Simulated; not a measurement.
The slab is Si(100) 2x1 dimer surface, one row of 4 dimers, 5 layers, bottom layer H-capped and fixed, every top atom capped by H; cell 7.7 x 15.3 Å; two neighbouring H replaced by OH; about 5 Å thick over the host's atoms, 24 atoms held; the lower dihydride is canted and the layers over it are shifted sideways by a few tenths of an Å, alike in all states. All values below come from PBE-D3(BJ) (plane waves to 420 eV, PAW). Sampling: 2x1x1 k points. The slab states were run without spin polarisation. No spin-orbit coupling. Slab thickness, cell and mesh are as stated and are not converged limits. Electronic energies at 0 K: ends relaxed, saddle points by climbing-image NEB or a search from the band's top, no zero-point energy. The saddle order is not shown. The ends were relaxed from one prepared geometry each.

Step: H2O attacks the fragment of SnMe4 (once exchanged) and alkane forms, starting from the surface left by an earlier step (SnMe4 exchanges a ligand with a surface O-H group and alkane forms), after CH4 has left.

Start:

```
atom    x (Å)   y (Å)   z (Å)
------  -----  ------  ------
O(62)   4.261   8.296   9.223
Sn(a0)  5.929   8.319  10.504
C(a5)   6.695  10.207   9.814
H(a6)   6.117  11.017  10.271
H(a7)   7.755  10.321  10.049
H(a8)   6.570  10.263   8.726
C(a9)   6.687   6.405   9.903
H(a10)  7.631   6.181  10.403
H(a11)  5.938   5.648  10.158
H(a12)  6.839   6.397   8.818
C(a13)  4.839   8.387  12.358
H(a14)  5.481   8.063  13.184
H(a15)  4.490   9.409  12.547
H(a16)  3.973   7.717  12.286
O(b0)   8.231   8.275  11.821
H(b1)   8.678   8.282  10.933
H(b2)   8.505   9.104  12.244
```

End:

| atom | x (Å) | y (Å) | z (Å) |
|---|---|---|---|
| O(62) | 4.564 | 8.451 | 9.174 |
| Sn(a0) | 5.629 | 8.094 | 10.795 |
| C(a5) | 6.414 | 12.963 | 11.158 |
| H(a6) | 5.566 | 12.285 | 11.312 |
| H(a7) | 6.030 | 13.977 | 10.999 |
| H(a8) | 6.982 | 12.662 | 10.269 |
| C(a9) | 6.666 | 6.234 | 10.623 |
| H(a10) | 7.699 | 6.381 | 10.954 |
| H(a11) | 6.167 | 5.460 | 11.215 |
| H(a12) | 6.667 | 5.952 | 9.565 |
| C(a13) | 4.265 | 8.660 | 12.350 |
| H(a14) | 4.386 | 8.024 | 13.233 |
| H(a15) | 4.452 | 9.705 | 12.619 |
| H(a16) | 3.255 | 8.556 | 11.938 |
| O(b0) | 7.092 | 9.488 | 10.662 |
| H(b1) | 7.070 | 12.943 | 12.036 |
| H(b2) | 6.752 | 10.386 | 10.514 |

**Question.** Give the geometry at the top of the path.

**Answer.** 
| atom | x (Å) | y (Å) | z (Å) |
|---|---|---|---|
| O(62) | 4.34 | 8.30 | 9.28 |
| Sn(a0) | 5.75 | 7.98 | 10.78 |
| C(a5) | 6.56 | 10.17 | 10.08 |
| H(a6) | 5.64 | 10.73 | 10.27 |
| H(a7) | 7.41 | 10.86 | 10.20 |
| H(a8) | 6.61 | 9.85 | 9.03 |
| C(a9) | 6.69 | 6.20 | 10.09 |
| H(a10) | 7.70 | 6.18 | 10.50 |
| H(a11) | 6.11 | 5.33 | 10.42 |
| H(a12) | 6.73 | 6.21 | 8.99 |
| C(a13) | 4.33 | 8.19 | 12.37 |
| H(a14) | 4.70 | 7.68 | 13.27 |
| H(a15) | 4.20 | 9.26 | 12.59 |
| H(a16) | 3.36 | 7.77 | 12.07 |
| O(b0) | 7.51 | 8.63 | 12.03 |
| H(b1) | 7.12 | 9.52 | 11.10 |
| H(b2) | 7.27 | 8.92 | 12.92 |
It lies 1.50 eV over the start.

Here SnMe4 is tetramethyltin.
